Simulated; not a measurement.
# A computed series for Ag2O: pressure series

Take Ag₂O (space group Pn-3m, No. 224; a = 4.7067 Å) as the base.

Cell and atoms are relaxed at each pressure.

Calculations: PBEsol, no spin-orbit coupling.

| pressure (GPa) | volume per atom (Å³/atom) |
|---|---|
| -2 | 17.804 |
| -1 | 17.582 |
| 0 | 17.378 |
| 0.9 | 17.204 |
| 2.1 | 16.989 |
| 9 | 15.997 |
| 15 | 15.351 |
| 22.5 | ? |
| 30 | 14.190 |

Question: Fit the third-order Birch–Murnaghan form P(V) = (3B₀/2)[(V₀/V)^(7/3) − (V₀/V)^(5/3)]·[1 + (3/4)(B₀′ − 4)((V₀/V)^(2/3) − 1)] (squares taken in P) to the rows shown and predict the withheld row.

Answer: Least squares on the printed values gives V₀ = 17.377 Å³/atom, B₀ = 88.0 GPa, B₀′ = 5.1; this predicts 14.709 Å³/atom, and the run gives 14.710 Å³/atom, in agreement.

A case with no gap was solved on a k-mesh chosen for an insulator, which is coarse for it. Load acts through the strain it causes; cell and atoms are relaxed under it. Whether these cells are dynamically stable was not tested. Competing high-pressure phases were not computed. Ag₂O is a semiconductor in reality; the missing gap at zero pressure comes from PBEsol, which underestimates gaps. The final runs are not spin-polarised.
